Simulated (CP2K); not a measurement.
Input and output of a self-consistent single point for CdSe (P6_3mc, 4 atoms in the cell) (CP2K).

Method: PBE, GPW, DZVP-MOLOPT-PBE-GTH basis, GTH-PBE potentials (POTENTIAL_UZH) run with CP2K.

```xyz
4
Lattice="4.3461 0.0000 0.0000 -2.1730 3.7638 0.0000 0.0000 0.0000 7.0898" Properties=species:S:1:pos:R:3 pbc="T T T"
Cd     2.1730     1.2546     3.5446
Cd     0.0000     2.5092     7.0895
Se     2.1730     1.2546     6.2101
Se     0.0000     2.5092     2.6651
```

Reference input (self-consistent single point, DFT PBE, GPW, DZVP-MOLOPT-PBE-GTH basis, GTH-PBE potentials (POTENTIAL_UZH)): CUTOFF = 500 Ry; REL_CUTOFF = 50 Ry; KPOINTS/SCHEME = MONKHORST-PACK 7 7 4; GAMMA_CENTERED = T; XC_FUNCTIONAL = PBE; Cd/BASIS_SET = DZVP-MOLOPT-PBE-GTH-q12; Cd/POTENTIAL = GTH-PBE-q12; Se/BASIS_SET = DZVP-MOLOPT-PBE-GTH-q6; Se/POTENTIAL = GTH-PBE-q6; METHOD = GPW; EPS_DEFAULT = 1e-11; NGRIDS = 5. This run's input differs from it in these lines:

```diff
@@ -35,3 +35,3 @@
     &KPOINTS
-      SCHEME MONKHORST-PACK 7 7 4
+      SCHEME MONKHORST-PACK 3 3 2
       GAMMA_CENTERED T
```

Output, abridged:

```
 SCF WAVEFUNCTION OPTIMIZATION

  Step     Update method      Time    Convergence         Total energy    Change
     1 NoMix/Diag. 0.40E+00      -     1.97443678      -111.2134949565 -1.11E+02
     2 Broy./Diag. 0.40E+00      -     0.15174065      -110.9139119333  3.00E-01
     3 Broy./Diag. 0.40E+00      -     0.06644580      -110.9829349165 -6.90E-02
     4 Broy./Diag. 0.40E+00      -     0.00367345      -111.0721263166 -8.92E-02
     5 Broy./Diag. 0.40E+00      -     0.00099271      -111.0967301993 -2.46E-02
     6 Broy./Diag. 0.40E+00      -     0.00046625      -111.0819711967  1.48E-02
     7 Broy./Diag. 0.40E+00      -     0.00016483      -111.0778672052  4.10E-03
     8 Broy./Diag. 0.40E+00      -     0.00005671      -111.0780545548 -1.87E-04
     9 Broy./Diag. 0.40E+00      -     0.00000652      -111.0782236967 -1.69E-04
    10 Broy./Diag. 0.40E+00      -     0.00000099      -111.0782356442 -1.19E-05
  *** SCF run converged in    10 steps ***

  Overlap energy of the core charge distribution:               0.00000000238627
  Self energy of the core charge distribution:               -187.50587504280168
  Core Hamiltonian energy:                                     57.23391984553085
  Hartree energy:                                              36.63054638649564
  Exchange-correlation energy:                                -17.43682683581325

  Total energy:                                              -111.07823564420219

                     Mulliken Population Analysis

 #  Atom  Element  Kind  Atomic population                           Net charge
       1     Cd       1         11.531985                              0.468015
       2     Cd       1         11.531984                              0.468016
   [... lines left out ...]

 STRESS| Analytical stress tensor [bar]
 STRESS|                        x                   y                   z
 STRESS|      x        2.47336913732E+04   6.18161053617E-01   6.56592880830E-08
 STRESS|      y        6.18161053617E-01   2.47344177228E+04  -6.26204794973E-04
 STRESS|      z        6.56592880830E-08  -6.26204794973E-04   1.49749379728E+04
 STRESS| 1/3 Trace                                             2.14810156896E+04
```

The run converged in 10 iterations. Against the reference run the free energy goes up by 51.9 meV/atom, the pressure goes from 1.79 to 2.15 GPa, the largest force goes from 0.010 to 0.064 eV/Å and the gap on the mesh goes from 0.602 to 0.574 eV.

The starting cell comes from a database of computed structures (which also holds hypothetical and non-ambient phases and stackings), without a prior relaxation at this level. Values carry the incompleteness of an atom-centred basis.

Cost on one core of a shared machine: roughly 30 s.
